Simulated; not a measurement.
## Step by step: energy of crystalline anthracene over its isomer phenanthrene

We look at the energy of crystalline anthracene over crystalline phenanthrene. Both molecules are C14H10 (H5C7 as the simplest formula), but their rings are joined differently, so these are isomers and not polymorphs. The value is E(A) − E(B), in meV per atom.

A: H5C7 (P2₁/c), anthracene, 48 atoms in the cell. Conventional cell: a = 9.290 Å, b = 5.942 Å, c = 8.398 Å, α = γ = 90.00°, β = 102.57°.

B: H5C7 (P2₁), phenanthrene, 48 atoms in the cell. Conventional cell: a = 8.574 Å, b = 5.858 Å, c = 9.272 Å, α = γ = 90.00°, β = 96.57°.

The program with PAW potentials; structures come from PBE+D3(BJ) relaxations, nuclei static, no net charge. The program runs with its default PAW set. Other levels take these structures. The lattices are those relaxed with PBE+D3(BJ), so at other levels the solids can be strained. Larger cells are relaxed from a start prepared with the learned potential CHGNet, on a coarser mesh till forces fall under 0.03 eV/Å, which some starts already meet. A dispersion term (D3(BJ), or D4 for r2SCAN) was computed beside these levels and is taken off wherever the name lacks it.

Total energies of the cells in eV, at zero smearing width. They compare only within one column; the weights balance every element.

```json
[
 {"cell": "A: H5C7 (P2₁/c)", "atoms": "48", "weight": "+1", "r2SCAN": "-7365.40706"},
 {"cell": "B: H5C7 (P2₁)", "atoms": "48", "weight": "−1", "r2SCAN": "-7365.74705"}
]
```

r2SCAN: (-7365.40706) − (-7365.74705) = 0.340 eV; dividing by 48 atoms gives 7 meV/atom.

What follows from the r2SCAN value: The thermal energy at 300 K, k_BT = 25.9 meV, is to be compared with the difference per molecule, not per atom: summed over all atoms of a C14H10 molecule, 7.1 meV per atom comes to several k_BT. Most of what separates the two is the bonding within the molecules, and going from one to the other means breaking bonds, not just repacking molecules.
